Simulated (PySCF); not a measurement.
PySCF 2.14.0, PBE0/def2-svp: Al2(mu-Br)2(Cl)4 ([Cl][Al]([Cl])[Br].[Cl][Al]([Cl])[Br]), 8 atoms. The geometry is a generated start, not checked to be a minimum at this level.

```yaml
task: energy
method: pbe0
basis: def2-svp
two_electron_scheme: exact four-centre integrals
mol.max_memory: 1000 MB
mf.init_guess: minao (default)
mf.DIIS: CDIIS (default)
mf.diis_space: 8 (default)
mf.conv_tol: 1e-09 (default)
mf.grids.level: 3 (default)
basis_functions: 172
grid_points: 154728
```

Hardware: AMD EPYC (Zen 5), 96 cores on 1 socket, no SMT, 12 L3 cache groups.

Wall times, medians of two to five repeats, each run alone on the node (launch to exit). Processes are pinned to neighbouring cores unless said otherwise. The times hold for this build (conda-forge: OpenMP (GNU), OpenBLAS with its own threads, libcint, Libxc). Scratch files lie in a memory file system.

```
cores                     layout  wall time  speed-up over 1  efficiency  core-seconds
-----  -------------------------  ---------  ---------------  ----------  ------------
1                       1 thread       26 s             1.0×       100 %            26
2       2 threads, 1 BLAS thread       14 s             1.9×        93 %            28
4       4 threads, 1 BLAS thread      8.1 s             3.2×        80 %            32
8       8 threads, 1 BLAS thread      7.6 s             3.4×        42 %            61
16     16 threads, 1 BLAS thread      7.1 s             3.6×        23 %           110
32     32 threads, 1 BLAS thread      7.0 s             3.7×        11 %           220
48     48 threads, 1 BLAS thread      6.9 s             3.7×         8 %           330
64     64 threads, 1 BLAS thread      7.1 s             3.6×         6 %           450
96     96 threads, 1 BLAS thread      7.5 s             3.4×         4 %           720
```

Efficiency, counted from 1 core, stays above one half up to 4 cores and is 42 % at 8. The shortest time, 6.9 s, comes at 48 cores (16, 32, 64: level within 8 % or the scatter of repeats); at 96 the run is slower again (7.5 s). The largest part on 96 cores, J and K builds, takes 20 s on 1 and 5.1 s there.
